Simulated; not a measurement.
YN under load (space group I4/mmm), the program with r2SCAN, rigid bands. Condition of this run: uniaxial stress along [001] of -3 GPa (compression positive) (the target of the relaxation). Band gap 0.52 eV, N_c = 9.47e18 cm⁻³ and N_v = 2.66e19 cm⁻³ at 300 K, conductivity masses along x (a = (0.00, 2.42, 2.45) Å; b = (2.42, 0.00, 2.45) Å; c = (2.42, 2.42, 0.00) Å) of 0.253 mₑ (electrons) and 0.389 mₑ (holes). Take k_BT = 0.02585 eV.

Q: What built-in voltage has an abrupt junction with N_A = 1e17 and N_D = 1e17 cm⁻³, all dopants ionised?

A: V_bi = E_g/e − (k_BT/e) ln(N_c N_v/(N_A N_D)) = 0.52 − 0.02585 × 10.13 = 0.26 V, for the computed gap.

Q: Find the intrinsic carrier density and the intrinsic Fermi level.

A: n_i = √(N_c N_v) exp(−E_g/2k_BT) = 1.59e19 × exp(−10.06) = 6.8e14 cm⁻³. The level lies (k_BT/2) ln(N_v/N_c) = 13 meV from mid-gap (positive towards the conduction band). Each 0.1 eV added to the gap lowers n_i by a factor of 6.9.

Q: What thermal injection velocity √(2k_BT/πm) limits a ballistic channel along the direction named?

A: 1.07e7 cm/s for electrons and 8.63e6 cm/s for holes, a ratio of √(m_h/m_e) = 1.24, for dilute carriers.

Rigid bands with the computed gap; masses take one relaxation time for all states. Spin-orbit coupling is left out; where it splits the top of the valence band, N_v and the p-type Seebeck coefficient come out somewhat high without it. Geometry: cell and atoms relaxed with PBEsol.
